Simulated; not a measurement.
Unnamed-code run on BaAg₂As₂ (I4/mmm, 5 atoms in the cell): self-consistent single point.

Method of the run: RPBE-D3BJ, default PAW files made with PBE (plane waves; the unnamed code).

```
Ba(AgAs)2
1.0
   -2.30125     2.30125     5.43360
    2.30125    -2.30125     5.43360
    2.30125     2.30125    -5.43360
Ba Ag As
1 2 2
Direct
  0.00000   0.00000   0.00000
  0.75000   0.25000   0.50000
  0.25000   0.75000   0.50000
  0.38420   0.38420   0.00000
  0.61580   0.61580   0.00000
```

Reference input (self-consistent single point, DFT, revPBE, plane waves, default PAW files made with PBE): basis.ecutwfc = 420 eV; kpoints.mp_grid.grid = 10 10 10; hamiltonian.xc = revpbe; hamiltonian.pseudopotentials = {kind: paw} (the program's default PAW files); scf.occupations.method = methfessel_paxton; scf.occupations.width = 0.272 eV. This run's input differs from it in these lines:

Unnamed-code input:
```diff
@@ -17,3 +17,4 @@
 hamiltonian:
-  xc: revpbe
+  xc: rpbe
+  dispersion: d3bj
   pseudopotentials: { kind: paw }
```

Output (repeated stretches shortened):

```
SCF iter   1: F=—  HF=-30894.599236 eV  |F-HF|=—  |Δ(HF+E_count)|=         —  Δρ=4.72e-3  dr2=3.43e-2  ethr=1.77e-3  ⟨swp⟩=7.9  Hψ=19275  notcnv=0
all-band conjugate gradients solve this SCF's bands
preconditioner: auto → Kerker (q_TF=auto, 2.557 Å⁻¹)
SCF iter   2: F=—  HF=-30894.594433 eV  |F-HF|=—  |Δ(HF+E_count)|=   4.80e-3  S|Δr|=    0.00e0  Δρ=1.60e-3  dr2=2.93e-3  ethr=4.39e-5  ⟨swp⟩=2.0  Hψ=9306  notcnv=0  defer=1
   [... lines left out ...]
SCF iter   6: F=—  HF=-30894.594627 eV  |F-HF|=—  |Δ(HF+E_count)|=   1.50e-6  S|Δr|=    0.00e0  Δρ=5.20e-5  dr2=4.56e-6  ethr=3.13e-8  ⟨swp⟩=2.0  Hψ=7968  notcnv=0  defer=1
SCF iter   7: F=—  HF=-30894.594627 eV  |F-HF|=—  |Δ(HF+E_count)|=   6.11e-7  S|Δr|=    0.00e0  Δρ=1.57e-5  dr2=4.57e-7  ethr=5.85e-9  ⟨swp⟩=2.0  Hψ=7883  notcnv=0  defer=1
SCF iter   8: F=-30894.594627 eV  HF=-30894.594627 eV  |F-HF|=2.54e-9  |Δ(HF+E_count)|=   5.13e-8  S|Δr|=    0.00e0  Δρ=4.27e-6  dr2=3.93e-8  ethr=1.28e-10  ⟨swp⟩=10.9  Hψ=25234  notcnv=0
SCF 1 converged in 8 iterations: F = -30894.594627 eV  dr2 = 3.93e-8
Stability not checked (fill_not_monotonic)
Free energy (F): -30894.594627 eV
Internal energy: -30894.593232 eV  (E = F + TS)
E sigma→0 (E₀):  -30894.594278 eV
Entropy (-TS):   -0.001395 eV (-0.279 meV/atom)
Fermi energy:    12.955008 eV
--- Forces (eV/Å), atoms counted from 1 ---
  atom   1  Ba     0.00000000     0.00000000    -0.00000000
  atom   2  Ag    -0.00000000     0.00000000     0.00000000
  atom   3  Ag     0.00000000     0.00000000     0.00000000
  atom   4  As     0.00000000    -0.00000000    -0.25903687
  atom   5  As     0.00000000     0.00000000     0.25903687
--- Stress (GPa, compression-positive) ---
      -19.595895       0.000000       0.000000
        0.000000     -19.595895      -0.000000
        0.000000       0.000000     -16.581464
  P = ⅓ Tr σ = -18.5911 GPa (-185.911 kbar)
  The stress holds the Pulay correction. Without it, at fixed plane waves, as pw.x and ABINIT print it: P = -18.6265 GPa
```

The run converged in 8 iterations. Against the reference run the pressure goes from 4.31 to -18.59 GPa and the largest force goes from 0.169 to 0.259 eV/Å.

The starting cell comes from a database of published, mostly measured structures (it also holds non-ambient and calculated ones), without a prior relaxation at this level. With a pressure of about -19 GPa the cell is away from its equilibrium volume at this level. The unnamed code's pressure includes its estimate of the finite-basis (Pulay) stress. The run gives no clean gap (levels at the Fermi energy touch, overlap or are partly filled at this smearing), which alone does not show that the compound is a metal.
